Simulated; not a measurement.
Cell and atoms of amorphous Si24O50Ti: The frame is taken from the quench, at a set temperature of 300 K (mean kinetic temperature of the stretch 331 K), run with the CHGNet potential and a short-range wall. O atoms were pushed apart under 1.9 Å during the dynamics, to hinder bonds among them. The volume is set by the preparation, not predicted. It is a model cell: composition and starting density were chosen by hand, and all elements were melted together. The stretch lasted under a few ps.

```
TiO50Si24
1.0
   10.40554     0.00000     0.00000
    0.00000    10.40554     0.00000
    0.00000     0.00000    10.40554
Si O Ti
24 50 1
Cartesian
  3.30548   0.71158  10.03831
  4.37684   8.78595   4.14826
  0.05502   4.29140   5.16049
  5.51250  10.22433   6.50936
 10.07803   3.74442   2.21583
  4.66650   2.49067   7.91824
  9.71561   6.85229   1.52730
  1.33066   8.78096   3.09768
  5.68875  10.13996   1.64999
  1.09689   6.32835   9.59252
  2.52739   4.65424   1.46980
  6.78226   7.96531   7.96694
  0.64602  10.33294   0.46680
  9.43424   4.85850   7.85692
  1.78590   8.97238   8.55277
  4.18470   4.21015   3.81156
  8.40669   9.63988   6.05718
  0.85311  10.38286   5.86673
  5.82772   6.30035   5.39608
  6.76261   7.35105   0.60919
  8.27295   1.40291   0.89426
  7.10737   3.36553   9.31563
  5.36935   4.66941   1.26120
  2.61761   2.75645   5.70883
  3.07392   9.69040   9.17452
  8.98185   2.74482   1.59297
  3.34059   3.12119   7.15445
  9.66682   0.34499   5.99805
  6.15453   6.82715   6.90476
  8.33321   4.26857   8.83589
  5.27162   9.71476   3.13691
  7.03806   0.70401   1.68942
  3.90219   4.30514   0.69653
  5.99798   8.78179   0.86541
  6.86286   7.14752   9.34540
  4.36607   0.34331   0.83419
  5.13952   1.31587   6.88657
  7.72652   1.89984   9.78225
  5.78950   6.22500   1.23612
  1.64019   3.95781   5.41602
  6.46409   3.94983   0.25397
  5.73410   9.21272   7.81387
  9.96137   3.54575   3.79495
  4.28371   9.60994   5.59925
 10.18312   6.95781  10.37212
  1.98248   5.85923   0.48185
  0.43563   5.19114   8.62988
  5.34886   7.51328   4.40599
  0.88744   9.52342   4.49490
  1.11059   9.79287   1.90369
  1.77249   1.35681   5.78739
  6.98372  10.29861   5.65728
 10.27829   5.87815   4.97800
  9.55809   5.22145   1.86358
  8.15298   7.38293   1.45220
  4.77007   5.09357   5.14227
  1.24937   3.62766   1.66596
  0.56685   9.33772   9.61224
  5.95496   3.40295   8.10906
  8.15318   8.78914   7.46681
  3.75457   2.76000   4.44727
  0.31494   7.47556   2.68246
  1.25903   9.46404   7.10432
  1.99042   7.32807   8.62072
  1.71508   1.17210   0.06385
  8.87482   6.34649   7.33600
  4.08986   1.85531   9.28832
  5.46903   3.96562   2.71192
  2.98974   4.98317   3.00631
  8.79832   8.43413   5.06037
  7.34168   5.73032   4.93359
  9.72263   3.85484   6.57553
  2.96735   8.55732   3.41895
  9.55631   0.41305   0.83383
  8.74222   6.67844   5.52451
```

The numbers are results of PBE, scalar-relativistic without spin-orbit coupling (plane waves to 420 eV, PAW), not measurements. Sampling: the zone centre alone; Fermi-Dirac width 0.02 eV; no spin polarisation.

Task: What static pressure (without the ions' kinetic part) does the frame have on this sampling and cutoff?

Result: -0.57 GPa

Task: Which atoms bear the largest forces, and how large is the r.m.s. force component?

Result: Si23 (2.88 eV/Å along [0.76, -0.39, -0.52]), Si6 (2.67 eV/Å along [-0.70, -0.39, -0.61]), Si16 (2.58 eV/Å along [0.90, 0.01, 0.43]), Si1 (2.32 eV/Å along [-0.35, -0.72, 0.61]), O68 (2.18 eV/Å along [-0.57, 0.18, 0.80]), Si11 (2.17 eV/Å along [-0.91, 0.17, -0.36]), O43 (2.07 eV/Å along [0.17, -0.22, 0.96]), O73 (2.01 eV/Å along [-0.81, -0.50, -0.30]). The r.m.s. component is 0.81 eV/Å.
